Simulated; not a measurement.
LiF (rock salt), cell Li32F32, started from the crystal [in the run: it stayed crystalline; mean temperature 1025 K (target 1030 K)]; MD at a mean temperature of 1025 K and a mean pressure of 0.8 GPa, 4.1 ps sampled (in preparation the cell's shape was held), k-points: Γ only, no spin polarisation or spin-orbit coupling.

Prepared at the same level. The cell wasn't fully relaxed to the target pressure: the run's mean is 0.8 GPa. On the run's last frame a denser k-mesh moved the forces by 0.002 eV/Å rms, the static pressure by -0.03 GPa and the free energy by -1 meV/atom, which is about how far such values are converged. Warnings of the run: stress scf threshold loose, symmetry auto disabled.

Q: Estimate the first peak of g(Li-Li); density that PBE run with an electronic-structure code returns for this input.

A: 
The first peak of g(Li-Li) is 2.98 Å, height 2.9 and the density is 2.21 g/cm³.
